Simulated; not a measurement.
An input (r2SCAN, no spin-orbit coupling):

Input:
```yaml
crystal:
  lattice:
    - [0, 2.1640234841, 2.1640234841]
    - [2.1640234841, 0, 2.1640234841]
    - [2.1640234841, 2.1640234841, 0]
  atoms:
    - { symbol: N, position: [0, 0, 0] }
    - { symbol: Nb, position: [0.5, 0.5, 0.5] }
basis: { ecutwfc: 500, ecutrho_ratio: 4, xc_grid: 4, fft_grid_basis: typed }
kpoints: { mp_grid: { grid: [23, 23, 23] } }
hamiltonian:
  xc: r2scan
  dispersion: none
  pseudopotentials: { kind: paw }
scf: { occupations: { method: fermi_dirac, width: 0.1 }, convergence: { dr2_threshold: 0.0000000002 } }
relax: { f_tol: 0.005, max_steps: 50 }
output: { forces: true, stress: true }
checkpoint: { write: state.ck, write_every: 1000 }
```

Question: Which set-up lines will the program print for symmetry, k-points, plane waves at Γ and bands?

Answer: Space group Fm-3m (ITA 225) with 48 operations, k-points 364 of 12167, 531 plane waves at Γ, 13 bands.

Question: And the final pressure?

Answer: 21.02 GPa (compression positive).

Relaxations keep the symmetry of their start, so a distortion to a lower symmetry or another phase is not found.
